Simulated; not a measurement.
Step 13 of the relaxation of B on the Si site + 1 H in alpha cristobalite, charge 0: positions (Å) and forces (eV/Å). Level of theory: PBE, PAW (plane waves to 420 eV). 2×2×2 shifted k-points, no spin polarisation. The relaxation began from host sites, with small random moves. Other starts of this defect can end lower.

```
97
Lattice="10.1661 0.0000 0.0000 0.0000 10.1661 0.0000 0.0000 0.0000 14.1976" Properties=species:S:1:pos:R:3:forces:R:3 pbc="T T T"
B      1.6311     3.9928     1.4868   -0.3180    0.0215    0.0739
Si     1.5122     1.5134     0.0183    0.0023    0.0029   -0.0033
Si     3.5436     3.5697     3.4264   -0.0001    0.0010    0.0305
Si     4.0496     1.0941     5.3044    0.0102   -0.0112   -0.0059
O      0.5020     1.2488     5.8573    0.0018   -0.0198    0.0016
O      1.1953     0.4148     1.1751    0.0129    0.0062   -0.0046
O      1.3614     3.0560     0.5229    0.0766   -0.0179    0.0817
O      2.0654     3.6527     2.7545    0.0981   -0.0342   -0.0547
O      3.0384     1.3691     6.5460    0.0097    0.0146   -0.0039
O      3.7661     2.0812     4.0447   -0.0111    0.0118   -0.0080
O      3.7632     4.6249     4.6457   -0.0208   -0.0130   -0.0137
O      4.5569     3.8558     2.1830    0.0232   -0.0197    0.0095
Si     1.0546     4.0291     8.9086    0.0092    0.0057    0.0071
Si     1.5174     1.5038     7.0996   -0.0097    0.0166    0.0058
Si     3.5997     3.5672    10.6606    0.0018   -0.0046    0.0143
Si     4.0545     1.0513    12.4773   -0.0162    0.0048    0.0092
O      0.5086     1.2929    12.9523   -0.0108   -0.0092   -0.0042
O      1.2779     0.4568     8.3208    0.0149   -0.0006    0.0036
O      1.3145     3.0124     7.6695   -0.0098   -0.0084   -0.0047
O      2.0683     3.7473    10.1469    0.0000   -0.0110   -0.0036
O      3.0510     1.3262    13.7226    0.0056   -0.0058   -0.0061
O      3.7690     2.0568    11.2335    0.0152   -0.0030   -0.0047
O      3.9046     4.6175    11.8613   -0.0045    0.0088   -0.0028
O      4.6029     3.7907     9.4024   -0.0011    0.0159   -0.0103
Si     1.0492     9.0813     1.7869   -0.0115   -0.0008   -0.0251
Si     1.5745     6.4688     0.0246   -0.0064   -0.0415    0.0276
Si     3.5914     8.7096     3.5647   -0.0033    0.0086   -0.0084
Si     4.0025     6.1006     5.2791    0.0054    0.0014    0.0013
O      0.4170     6.2765     5.9361   -0.0101    0.0044    0.0136
O      1.4505     5.3421     1.2038    0.0771    0.0549   -0.0553
O      1.3314     7.9444     0.6605   -0.0013    0.0281    0.0025
O      2.0629     8.9094     3.0466    0.0028    0.0025    0.0047
O      2.9872     6.3258     6.5249    0.0006   -0.0115   -0.0025
O      3.7723     7.1882     4.0979   -0.0135   -0.0018    0.0029
O      3.8861     9.7247     4.7965   -0.0117    0.0014    0.0048
O      4.6010     8.9609     2.3156    0.0075   -0.0031    0.0080
Si     1.1116     9.1037     8.8748   -0.0034   -0.0103    0.0012
Si     1.4956     6.5479     7.1213   -0.0039   -0.0116   -0.0138
Si     3.6387     8.7035    10.6904    0.0019    0.0157    0.0063
Si     4.1146     6.1312    12.4098   -0.0077   -0.0089    0.0162
O      0.5201     6.2322    13.0076   -0.0075    0.0254   -0.0089
O      1.2567     5.5542     8.3831   -0.0017   -0.0016    0.0027
O      1.3859     8.0829     7.6403    0.0054    0.0082   -0.0013
O      2.1197     8.8374    10.1236    0.0038   -0.0032    0.0049
O      3.0822     6.4253    13.6258    0.0268    0.0086   -0.0234
O      3.8993     7.1731    11.1794   -0.0034    0.0025   -0.0104
O      3.8472     9.6872    11.9673    0.0061   -0.0027   -0.0006
O      4.6536     9.0892     9.4879    0.0062   -0.0046   -0.0016
Si     6.1287     4.0001     1.8077    0.0963    0.0377   -0.0152
Si     6.6255     1.4744     0.0232    0.0289    0.0140    0.0083
Si     8.5258     3.6588     3.6359    0.0654    0.0431   -0.1437
Si     9.1557     1.1007     5.2841    0.0179    0.0086   -0.0063
O      5.5716     1.2860     5.8414    0.0075   -0.0102    0.0073
O      6.3458     0.4468     1.2482   -0.0013   -0.0011    0.0030
O      6.5034     2.9910     0.5924   -0.0294   -0.0328   -0.0160
O      6.9560     3.6859     3.1792   -0.0078   -0.0016    0.0107
O      8.1217     1.3810     6.5023    0.0019    0.0113   -0.0048
O      8.9295     2.1396     4.0488   -0.0314   -0.0304    0.0294
O      8.7663     4.6465     4.9039   -0.0127   -0.0081    0.0806
O      9.4213     4.1130     2.3404   -0.0025    0.0254    0.0403
Si     6.1226     4.0351     8.8793   -0.0015   -0.0051    0.0132
Si     6.6078     1.5308     7.0678   -0.0037    0.0083    0.0059
Si     8.6630     3.6063    10.6648   -0.0064    0.0102    0.0138
Si     9.1552     1.0613    12.4197    0.0046    0.0230    0.0129
O      5.5841     1.2431    12.9936   -0.0056   -0.0037   -0.0123
O      6.3909     0.4873     8.2939    0.0019   -0.0099    0.0006
O      6.4311     3.0439     7.6320   -0.0017   -0.0110   -0.0047
O      7.1435     3.7876    10.1180   -0.0032    0.0071   -0.0081
O      8.1362     1.2671    13.6665   -0.0030   -0.0030    0.0007
O      8.8357     2.0830    11.1985    0.0056   -0.0137   -0.0052
O      8.9191     4.6201    11.9060    0.0010   -0.0015   -0.0089
O      9.6925     3.8738     9.4365   -0.0046    0.0010   -0.0044
Si     6.1338     9.1006     1.7957   -0.0006    0.0022   -0.0004
Si     6.6277     6.5442     0.0427    0.0324   -0.0415    0.0421
Si     8.6750     8.6787     3.5609    0.0075   -0.0386   -0.0029
Si     9.0534     6.1657     5.4065    0.0051   -0.0287   -0.0594
O      5.5223     6.2228     5.8576   -0.0010    0.0098   -0.0066
O      6.4165     5.5181     1.2900   -0.0523    0.0169    0.0036
O      6.3950     8.0600     0.5767   -0.0090    0.0128   -0.0007
O      7.1416     8.8284     3.0434   -0.0009    0.0030   -0.0075
O      8.0416     6.5150     6.6231   -0.0005   -0.0008    0.0064
O      8.8629     7.1617     4.1303    0.0097    0.0398    0.0212
O      8.9637     9.7426     4.7510   -0.0064    0.0183    0.0053
O      9.6844     8.8992     2.3086   -0.0058    0.0162    0.0116
Si     6.1518     9.1534     8.8696   -0.0044    0.0054    0.0121
Si     6.4923     6.5860     7.1148   -0.0109   -0.0084   -0.0026
Si     8.7292     8.6677    10.6395    0.0102   -0.0154   -0.0004
Si     9.1582     6.1268    12.4616    0.0097   -0.0203    0.0133
O      5.6271     6.2466    12.9951    0.0110   -0.0086   -0.0039
O      6.2546     5.5705     8.3612    0.0084    0.0035   -0.0099
O      6.2370     8.1040     7.6311   -0.0054    0.0071    0.0059
O      7.2176     8.8279    10.0563    0.0003   -0.0141   -0.0127
O      8.1603     6.4175    13.7124    0.0030    0.0290   -0.0176
O      8.9104     7.1652    11.2348   -0.0012    0.0081   -0.0092
O      9.0050     9.7115    11.8534   -0.0110   -0.0029   -0.0091
O      9.7551     8.9062     9.4034   -0.0013    0.0078   -0.0009
H     -0.5245     5.0569     2.2782   -0.0398   -0.0700   -0.0268
```

The cell's energy here lies 0.024 eV above the relaxed end, reached after 24 steps.
